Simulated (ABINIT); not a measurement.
A user runs ABINIT on SiB₆ (Pm-3m, 7 atoms in the cell) and asks whether the run is sound. The aim is a self-consistent single point with DFT, PBEsol, plane waves, norm-conserving pseudopotentials (PseudoDojo nc-sr-04 PBEsol standard).

Cell that was meant: a = 4.1335 Å, b = 4.1335 Å, c = 4.1335 Å, α = 90.00°, β = 90.00°, γ = 90.00°.

Part of the input:

```
         0.5000000000    0.2000400000    0.5000000000
         0.5000000000    0.5000000000    0.7999600000
         0.5000000000    0.5000000000    0.2000400000
cellcharge 1
ecut 38 Ha
occopt 6
tsmear 0.00999582
```

Output, abridged:

```
 Symmetries : space group Pm -3 m (#221); Bravais cP (primitive cubic)

 -outvars: echo values of preprocessed input variables --------
   [... lines left out ...]

 getcut: wavevector=  0.0000  0.0000  0.0000  ngfft=  45  45  45
         ecut(hartree)=     38.000   => boxcut(ratio)=   2.02990

12 -116133 2 -1 1510                          pspcod,pspxc,lmax,lloc,mmax
     nproj     2     2     2

12 -116133 1 -1 1534                          pspcod,pspxc,lmax,lloc,mmax
     nproj     2     2     0

   5.95627091E+02                                ecore*ucvol(ha*bohr**3)

_setup2: Arith. and geom. avg. npw (full set) are    5330.236    5330.207
--- !BeginCycle
solver: {iscf: 7, nstep: 50, nline: 4, wfoptalg: 0, }
tolerances: {toldfe: 1.00E-09, }
...

     iter   Etot(hartree)      deltaE(h)  residm     vres2
 ETOT  1  -21.395485157559    -2.140E+01 3.128E-02 4.530E+03
 ETOT  2  -21.862275581647    -4.668E-01 9.580E-03 3.521E+02
 ETOT  3  -21.901406714714    -3.913E-02 1.676E-03 2.594E+00
 ETOT  4  -21.901698060861    -2.913E-04 6.627E-04 3.693E-02
 ETOT  5  -21.901702952573    -4.892E-06 9.773E-05 1.364E-03
 ETOT  6  -21.901703071829    -1.193E-07 7.431E-05 7.477E-05
 ETOT  7  -21.901703081467    -9.638E-09 3.209E-05 1.034E-05
 ETOT  8  -21.901703082821    -1.354E-09 1.421E-05 1.846E-07
 ETOT  9  -21.901703082846    -2.486E-11 1.133E-05 5.495E-10
 ETOT 10  -21.901703082845     6.608E-13 5.207E-06 4.235E-13
 At SCF step   10, etot is converged :
  for the second time, diff in etot=  6.608E-13 < toldfe=  1.000E-09

 Cartesian components of stress tensor (hartree/bohr^3)
  sigma(1 1)=  6.69792382E-04  sigma(3 2)=  0.00000000E+00
  sigma(2 2)=  6.69792382E-04  sigma(3 1)=  0.00000000E+00
  sigma(3 3)=  6.69792382E-04  sigma(2 1)=  0.00000000E+00

 ----iterations are completed or convergence reached----

 reduced coordinates (array xred) for    7 atoms
       0.000000000000      0.000000000000      0.000000000000
       0.799960000000      0.500000000000      0.500000000000
       0.200040000000      0.500000000000      0.500000000000
       0.500000000000      0.799960000000      0.500000000000
       0.500000000000      0.200040000000      0.500000000000
   [... lines left out ...]
 Fermi (or HOMO) energy (hartree) =   0.15795   Average Vxc (hartree)=  -0.38473
 Fermi (or HOMO) energy (eV) =   4.29794   Average Vxc (eV)= -10.46917
total_energy        : -2.19017030828452E+01
   [... lines left out ...]
monopole_correction :  1.81615458882923E-01
monopole_correction_eV:  4.94200796657326E+00
...

-Cartesian components of stress tensor (GPa)         [Pressure= -1.9706E+01 GPa]
- sigma(1 1)=  1.97059689E+01  sigma(3 2)=  0.00000000E+00
- sigma(2 2)=  1.97059689E+01  sigma(3 1)=  0.00000000E+00
- sigma(3 3)=  1.97059689E+01  sigma(2 1)=  0.00000000E+00

 Calculation completed.
```

Task: Can these results be used? Check the input.

Result: The run is not sound. The fault is an unintended net charge. A charged periodic cell changes the electron count and is neutralised by a uniform background, so energy, forces and pressure belong to another system. To fix it, remove the charge. The run converged in 10 iterations without an error; against the sound input the pressure goes from -1.98 to -19.71 GPa and the largest force goes from 0.081 to 1.177 eV/Å.

The sound input it was made from differs as follows (other fixes are possible):
```diff
-cellcharge 1
```

With that input, the run converged in 10 iterations: free energy E − TS -591.24 eV; Fermi level (on the code's own zero) 5.74 eV; pressure -1.98 GPa; largest force (vector length) 0.081 eV/Å (DFT, PBEsol, plane waves, norm-conserving pseudopotentials (PseudoDojo nc-sr-04 PBEsol standard)).

On the sound input: the starting cell comes from a database of computed structures (which also holds hypothetical and non-ambient phases and stackings), without a prior relaxation at this level.
